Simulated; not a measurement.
Consider a (001) superlattice of 1 layers of CdO and 13 of ZrN (both in the rock salt type), in-plane lattice that of CdO; the cell holds Cd1O1Zr13N13.

Method: PBE (plane waves to 420 eV, PAW). No spin–orbit coupling. Its k-point mesh 11×11×1, Fermi–Dirac width 0.05 eV.

Question: Predict its period.

Answer: 
| Quantity | Value |
|---|---|
| period | 31.81 Å |
| in-plane lattice vector | 3.371 Å |
| strain of bulk ZrN held on this lattice, in plane and along the normal | +3.75 %, then -1.64 % |
